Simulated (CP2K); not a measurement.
# Parameter sweep on a (001) slab of SnSe (cut from a parent of space group no. 62; 16 atoms in the cell)

```
SnSe
1.0
    4.10975     0.00000     0.00000
    0.00000    11.61780     0.00000
    0.00000     0.00000    20.21200
Sn Se
8 8
Direct
  0.75000   0.61879   0.29685
  0.25000   0.38121   0.35428
  0.25000   0.88121   0.41315
  0.75000   0.11879   0.47057
  0.75000   0.61879   0.52943
  0.25000   0.38121   0.58686
  0.25000   0.88121   0.64572
  0.75000   0.11879   0.70315
  0.25000   0.14855   0.32770
  0.75000   0.85145   0.32343
  0.75000   0.35145   0.44399
  0.25000   0.64855   0.43972
  0.25000   0.14855   0.56028
  0.75000   0.85145   0.55601
  0.75000   0.35145   0.67657
  0.25000   0.64855   0.67230
```

Base run A: PBE, GPW, DZVP-MOLOPT-SR-GTH basis, GTH-PBE potentials (GTH_POTENTIALS) (CP2K), self-consistent single point.

Its settings: CUTOFF = 400 Ry; REL_CUTOFF = 50 Ry; SMEAR/METHOD = GAUSSIAN; SIGMA = 0.2 eV; KPOINTS/SCHEME = MONKHORST-PACK 3 1 1; XC_FUNCTIONAL = PBE; Sn/BASIS_SET = DZVP-MOLOPT-SR-GTH-q4; Sn/POTENTIAL = GTH-PBE-q4; Se/BASIS_SET = DZVP-MOLOPT-SR-GTH-q6; Se/POTENTIAL = GTH-PBE-q6; METHOD = GPW; EPS_DEFAULT = 1e-11; NGRIDS = 4; SCF_GUESS = ATOMIC; EPS_SCF = 1e-06; MAX_SCF = 100; ADDED_MOS = 14; MIXING/METHOD = BROYDEN_MIXING; MIXING/ALPHA = 0.3; MIXING/NBUFFER = 10.

The starting cell comes from a database of computed structures (which also holds hypothetical and non-ambient phases and stackings), without a prior relaxation at this level. The slab is cut from that crystal, and its faces are unrelaxed. Its lattice was rescaled in the plane by a random factor within 2.5 % of one. Spin polarisation is off, though cut faces can carry moments. Values carry the incompleteness of an atom-centred basis. The 3 1 1 mesh of run A is not converged, and how the largest force responds to smearing depends on the mesh. With the k-point scheme at its default, only Γ is sampled.

ΔF is the free energy per atom less that of run A. 

Run A gave: largest force (eV/Å) 0.968; TS (meV/atom) 10.8; k-points 2.

Runs:
- B: SIGMA: 0.2 eV → 0.03 eV; KPOINTS/SCHEME: MONKHORST-PACK 3 1 1 → default
- C: SIGMA: 0.2 eV → 0.1 eV; KPOINTS/SCHEME: MONKHORST-PACK 3 1 1 → default
- D: SIGMA: 0.2 eV → 0.3 eV; KPOINTS/SCHEME: MONKHORST-PACK 3 1 1 → default
- E: SIGMA: 0.2 eV → 0.03 eV; KPOINTS/SCHEME: MONKHORST-PACK 3 1 1 → MONKHORST-PACK 2 1 1; GAMMA_CENTERED: default → T
- F: SIGMA: 0.2 eV → 0.1 eV; KPOINTS/SCHEME: MONKHORST-PACK 3 1 1 → MONKHORST-PACK 2 1 1; GAMMA_CENTERED: default → T
- G: SIGMA: 0.2 eV → 0.3 eV; KPOINTS/SCHEME: MONKHORST-PACK 3 1 1 → MONKHORST-PACK 2 1 1; GAMMA_CENTERED: default → T
- H: SIGMA: 0.2 eV → 0.03 eV
- I: SIGMA: 0.2 eV → 0.1 eV
- J: SIGMA: 0.2 eV → 0.3 eV
- K: SIGMA: 0.2 eV → 0.03 eV; KPOINTS/SCHEME: MONKHORST-PACK 3 1 1 → MONKHORST-PACK 4 2 1; GAMMA_CENTERED: default → T
- L: SIGMA: 0.2 eV → 0.1 eV; KPOINTS/SCHEME: MONKHORST-PACK 3 1 1 → MONKHORST-PACK 4 2 1; GAMMA_CENTERED: default → T
- M: SIGMA: 0.2 eV → 0.3 eV; KPOINTS/SCHEME: MONKHORST-PACK 3 1 1 → MONKHORST-PACK 4 2 1; GAMMA_CENTERED: default → T

Question: What does run I change against A?

Answer: The free energy goes up by 4.2 meV/atom and the largest force goes from 0.968 to 0.927 eV/Å.

Question: What does run H change against A?

Answer: The free energy goes up by 6.0 meV/atom and the largest force goes from 0.968 to 0.879 eV/Å.

```tsv
run	ΔF (meV/atom)	largest force (eV/Å)	TS (meV/atom)	k-points
A	0.00	0.968	10.8	2
B	937.6	1.842	2.6	1
C	931.4	1.816	8.9	1
D	913.0	1.752	30.1	1
E	27.7	1.105	1.3	2
F	24.6	1.073	4.7	2
G	11.1	1.016	26.7	2
H	6.0	0.879	0.6	2
I	4.2	0.927	3.2	2
J	-6.8	0.986	24.1	2
K	-30.4	1.116	0.6	6
L	-32.2	1.121	3.2	6
M	-43.3	1.123	24.3	6
```
